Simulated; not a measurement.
Terminations of the (111) surface of fcc Au, measured from the surface 'clean 1x1'. Atoms come from or go to: Al: fcc Al, Au: fcc Au, Ga: alpha gallium, Li: bcc Li, N: ½ N2(g), Pt: fcc Pt, Re: hcp Re, Sc: hcp Sc, Ti: hcp Ti, W: bcc W. ΔE is the energy of forming the row's surface from that one (negative: more stable at these reservoirs); the vacuum level's shift is aligned on the shared bottom. No zero-point or thermal terms. These are constructed structures in small cells; real faces may alloy, dewet or reconstruct in larger ones, and not all known structures of the face are among them. Slabs of about 12 Å with all that they carry, Fermi-Dirac smearing of 0.1 eV. Bottom of the slabs: a bare face, its two planes held. Relaxed from the named starts with such symmetry as they have, on meshes of like density; energies extrapolated to zero smearing; no spin-orbit coupling, no U. Spin-polarised runs, if any, are marked in brackets, and their order is one that fits the cell; the others ran without spin. A dash marks a value that is undefined for that row (no clear gap, or no work function of a gapped slab) or was not read reliably on its mesh.

Computed with PBE (plane waves to 420 eV, PAW).

```csv
surface,atoms added per 1x1,ΔE per 1x1 (eV),shift of the vacuum level (eV),work function (eV)
a pseudomorphic layer of Al in the other hollow,+1 Al,-0.20,-0.85,4.34
"(√3x√3)R30° layer of Li, one a cell, on the site that continues the host's stacking",+0.333 Li,-0.29,-3.08,2.08
a pseudomorphic layer of W in the other hollow,+1 W,1.91,0.34,5.52
a pseudomorphic layer of Al in the host's stacking,+1 Al,-0.21,-0.84,4.34
"(√3x√3)R30° layer of N, one a cell, on the site that continues the host's stacking",+0.333 N,0.88,0.48,5.67
a pseudomorphic layer of Ga in the host's stacking,+1 Ga,[?],-0.88,4.31
"(√3x√3)R30° surface alloy, Ga on one Au site of the top plane","-0.333 Au, +0.333 Ga",[?],-0.29,4.88
a layer of Ti in place of the third plane,"-1 Au, +1 Ti",[?],-0.20,5.00
a pseudomorphic layer of Sc in the other hollow,+1 Sc,0.07,-1.35,3.80
a pseudomorphic layer of Re in the host's stacking,+1 Re,2.13,0.42,5.60
"(√3x√3)R30° surface alloy, Pt on one Au site of the top plane","-0.333 Au, +0.333 Pt",0.15,0.16,5.34
a layer of Ga in place of the third plane,"-1 Au, +1 Ga",-0.17,-0.02,5.16
```

Problem. Complete the blanks.

Solution. 
- a pseudomorphic layer of Ga in the host's stacking, ΔE per 1x1 (eV): -0.26
- (√3x√3)R30° surface alloy, Ga on one Au site of the top plane, ΔE per 1x1 (eV): -0.14
- a layer of Ti in place of the third plane, ΔE per 1x1 (eV): -0.70
